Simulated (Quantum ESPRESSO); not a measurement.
**Convergence series on ZnO (P6_3mc, 8 atoms in the cell)**

```
ZnO
1.0
    3.10287     0.00000     0.00000
   -1.55144     2.68717     0.00000
    0.00000     0.00000    10.15801
Zn O
4 4
Direct
  0.00000   0.00000   0.00000
  0.00000   0.00000   0.50000
  0.66667   0.33333   0.75018
  0.33333   0.66667   0.25018
  0.00000   0.00000   0.81216
  0.00000   0.00000   0.31216
  0.66667   0.33333   0.56329
  0.33333   0.66667   0.06329
```

Computed with PBEsol, GBRV 1.5 ultrasoft (PBESOL) pseudopotentials (plane waves; Quantum ESPRESSO).

The starting cell was generated: these elements placed on a structure prototype, without a prior relaxation; it need not be a known phase or ordering of this composition. Its lattice was rescaled by a random factor within 2.5 % of one. In the base run, with a pressure of about 20 GPa the cell is away from its equilibrium volume at this level.

Held fixed: occupations = smearing; smearing = fd; degauss = 0.0073499 Ry; potentials = {Zn: zn_pbesol_v1.uspp.F.UPF, O: o_pbesol_v1.2.uspp.F.UPF}; K_POINTS = automatic 8 8 3 0 0 0; conv_thr = 1e-10 Ry; mixing_beta = 0.3. Moved along with it: ecutrho, kept at 5 times ecutwfc, so the series shows the convergence of both cutoffs together.

ΔF is the free energy per atom less that of the last row (100 Ry).

| ecutwfc | ΔF (meV/atom) | pressure (GPa) | largest force (eV/Å) | gap on the mesh (eV) | plane waves | iterations |
|---|---|---|---|---|---|---|
| 20 Ry | 16463.1 | -1083.56 | 0.203 | 0.525 | 884 | 11 |
| 25 Ry | 3088.5 | -253.61 | 0.092 | 1.016 | 1218 | 11 |
| 30 Ry | 462.6 | -36.63 | 0.114 | 0.829 | 1605 | 12 |
| 35 Ry | 59.4 | 14.01 | 0.117 | 0.806 | 2041 | 12 |
| 40 Ry | ___ | 20.69 | 0.116 | 0.800 | 2468 | 12 |
| 45 Ry | 28.3 | 19.98 | 0.116 | 0.801 | 2928 | 12 |
| 50 Ry | 19.1 | 19.87 | 0.116 | 0.802 | 3451 | 12 |
| 57 Ry | 12.9 | 20.50 | 0.116 | 0.803 | 4179 | 12 |
| 65 Ry | ___ | 20.46 | 0.116 | 0.803 | 5097 | 12 |
| 75 Ry | 6.2 | 20.24 | 0.116 | 0.803 | 6290 | 12 |
| 88 Ry | 1.41 | 20.53 | 0.116 | 0.804 | 8004 | 12 |
| 100 Ry | 0.00 | 20.53 | 0.116 | 0.804 | 9703 | 12 |

Complete the blanks.


- 40 Ry, ΔF (meV/atom): 32.2
- 65 Ry, ΔF (meV/atom): 11.4
